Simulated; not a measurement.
Hf_Al+V_N in wurtzite AlN (the name describes the start): one set of geometries, relaxed with PBE, evaluated (PAW, plane waves to 420 eV, 500 eV under r2SCAN) with PBE, r2SCAN.

Details: 96-site cell; 2×2×2 shifted k-points; start: the Al site; N 1.91 Å away, along c; charged states image-corrected; no spin–orbit coupling; corrections reach 1.4 eV, so highly charged states may be off by several tenths; relaxed from one start, so a lower configuration may exist; flagged in the runs: a host whose relaxation on this sampling wasn't shown to rest, a strain field that reaches the edge of the cell.

```json
[
 {"quantity": "host gap (eV)", "PBE": "4.03", "r2SCAN": "…"},
 {"quantity": "ε(+2/+1) above the VBM (eV)", "PBE": "1.95", "r2SCAN": "…"},
 {"quantity": "ε(+1/0) above the VBM (eV)", "PBE": "2.46", "r2SCAN": "…"},
 {"quantity": "ε(0/−1) above the VBM (eV)", "PBE": "3.41", "r2SCAN": "…"},
 {"quantity": "largest moment on one atom at charge +1 (μB)", "PBE": "0.10", "r2SCAN": "…"},
 {"quantity": "neutral formation energy against fcc Al, hcp Hf, N2 molecule in a box (eV)", "PBE": "6.18", "r2SCAN": "…"},
 {"quantity": "largest moment on one atom at charge 0 (μB)", "PBE": "0.23", "r2SCAN": "…"},
 {"quantity": "largest moment on one atom at charge −1 (μB)", "PBE": "0.12", "r2SCAN": "…"}
]
```

Task: Given the lower rungs, what does r2SCAN give?

Result: 
- host gap (eV), r2SCAN: 4.67
- ε(+2/+1) above the VBM (eV), r2SCAN: 2.17
- ε(+1/0) above the VBM (eV), r2SCAN: 2.69
- ε(0/−1) above the VBM (eV), r2SCAN: 3.89
- largest moment on one atom at charge +1 (μB), r2SCAN: 0.11
- neutral formation energy against fcc Al, hcp Hf, N2 molecule in a box (eV), r2SCAN: 6.70
- largest moment on one atom at charge 0 (μB), r2SCAN: 0.24
- largest moment on one atom at charge −1 (μB), r2SCAN: 0.14

The program is a first-principles code.
